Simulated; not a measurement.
Consider W in the bcc (W type) structure (space group Im-3m, No. 229; a = 3.1838 Å; relaxed with 0.1 eV smearing). Axes: x, y, z lie along the cube axes.

Computed with PBE (PAW, no SOC).

Strains are applied to the cell and any free atomic positions relax.

One change was made to it. Results:

```json
[
 {"quantity": "energy relative to the base (free energy F)", "base": "0 meV/atom", "after": "+6.0 meV/atom"},
 {"quantity": "shortest interatomic distance", "base": "2.757 Å", "after": "2.744 Å"},
 {"quantity": "pressure (mean of the normal stresses, compression positive)", "base": "0.0 GPa", "after": "4.8 GPa"}
]
```

Name the change that was made.
(A) uniaxial strain ε_zz = +2.00 %
(B) uniaxial strain ε_zz = −0.50 %
(C) uniaxial strain ε_zz = −1.50 %
(D) uniaxial strain ε_zz = +2.50 %

C, uniaxial strain ε_zz = −1.50 %. For comparison, the energy relative to the base in the other runs: uniaxial strain ε_zz = +2.50 % gives +15 meV/atom; uniaxial strain ε_zz = +2.00 % gives +9.8 meV/atom; uniaxial strain ε_zz = −0.50 % gives +0.6 meV/atom.

Stability against distortions was not tested. All final runs are without spin polarisation.
